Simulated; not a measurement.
**Competing hops of In vacancy in InPd (Pm-3m), neutral cell**

Defect migration in InPd (Pm-3m): In vacancy, neutral cell. All values below come from PBE, PAW (plane waves to 420 eV).

Settings: 36 host sites, the relaxed PBE lattice, a 2×2×3 k-point mesh shifted by half a step, smearing 0.10 eV, spin-restricted, no image-charge correction. Static, classical nuclei. Forms of the defect that were not tried may lie lower.

Barriers: single points on a 3×3×4 k-point mesh shifted by half a step at the bands' geometries (they differ from the bands' own by up to 0.07 eV, and are uncertain by about as much).

| Route | Start site over the lowest site run (eV) | Hop (Å) | Forward barrier (eV) | Backward barrier (eV) | Neighbours at the start | Neighbours at the saddle | Saddle order | Forward, on the band's own sampling (eV) |
|---|---|---|---|---|---|---|---|---|
| one Pd neighbour of the other sublattice jumps into the vacancy and becomes an antisite | 0.30 | 2.79 | 0.36 | 0.66 | In at 2.81, 2 In at 2.82, 2 In at 2.84, 2 In at 2.86; Pd at 3.18, 2 Pd at 3.28, 2 Pd at 3.36, Pd at 3.43 Å | 3 In at 2.72, 2 In at 3.35, In at 3.45; 2 Pd at 2.87, Pd at 2.93 Å | not checked, on a symmetry element | 0.43 |
| one In atom jumps into the vacancy from a nearby In site | 0.30 | 3.00 | 0.45 | 0.45 | 3 In at 3.31, In at 3.31; 4 Pd at 2.82, 4 Pd at 2.91 Å | 4 Pd at 2.65 Å | not checked, on a symmetry element | 0.51 |

Paths come from CI-NEB runs. Of the routes that converged and passed our checks, the lowest saddle point lies 0.66 eV above the lowest of the sites run (one Pd neighbour of the other sublattice jumps into the vacancy and becomes an antisite); other sites, such as split forms, and other routes may lie lower. A band can be held on a symmetry element, so unchecked saddle points there may be too high.
